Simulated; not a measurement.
InSe (P-6m2, No. 187; structure not from a measured cell)

Computed with PBE (plane waves, PAW).

Numerical settings: plane-wave cutoff 500 eV, scalar-relativistic PAW data made under PBE.

Cell (relaxed at this level):

```
CELL_PARAMETERS angstrom
      4.08703     0.00000     0.00000
     -2.04352     3.53947     0.00000
      0.00000     0.00000    18.60088
ATOMIC_POSITIONS crystal
  In 0.00000 0.00000 0.57595
  In 0.00000 0.00000 0.42405
  In 0.33333 0.66667 0.92405
  In 0.33333 0.66667 0.07595
  Se 0.66667 0.33333 0.85561
  Se 0.66667 0.33333 0.14439
  Se 0.33333 0.66667 0.64439
  Se 0.33333 0.66667 0.35561
```

equilibrium volume per atom: 33.63 Å³/atom
lattice parameter a: 4.087 Å
lattice parameter c: 18.601 Å

Note: the relaxation could not lower the start's symmetry, so the cell can be a saddle point above a distorted one; the cell has widely spaced layers and the level no dispersion term, so their spacing and the moduli can rest on weak binding.

Spin–orbit coupling is not included.

Static lattice: no zero-point or thermal effects.

Cost on a shared machine: around 19 core-minutes (rough).

The program is a first-principles code.
